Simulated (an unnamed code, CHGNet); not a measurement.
## PbI₂ (P6₃mc, No. 186): properties by level of theory

| level (code) | equilibrium lattice constant a (Å) | lattice parameter c (Å) |
|---|---|---|
| CHGNet 0.3.0 (CHGNet) | ? | ? |
| PBEsol (unnamed code) | ? | ? |
| PBE-D3(BJ) (unnamed code) | 4.554 | ? |
| PBE-D4 (unnamed code) | 4.547 | 13.998 |

**Question.** What belongs in the gaps?

**Answer.** 
- CHGNet 0.3.0 (CHGNet), equilibrium lattice constant a (Å): 4.647
- CHGNet 0.3.0 (CHGNet), lattice parameter c (Å): 15.843
- PBEsol (unnamed code), equilibrium lattice constant a (Å): 4.540
- PBEsol (unnamed code), lattice parameter c (Å): 14.191
- PBE-D3(BJ) (unnamed code), lattice parameter c (Å): 14.021

Caveats: the cell comes from a level without a dispersion term, which matters for the spacing of layers, chains or molecules (PBEsol, and CHGNet, which was trained on PBE and PBE+U data without such a term). The unnamed code's density-functional and Hartree–Fock values are scalar-relativistic unless marked +SOC, with PAW data made under PBE.
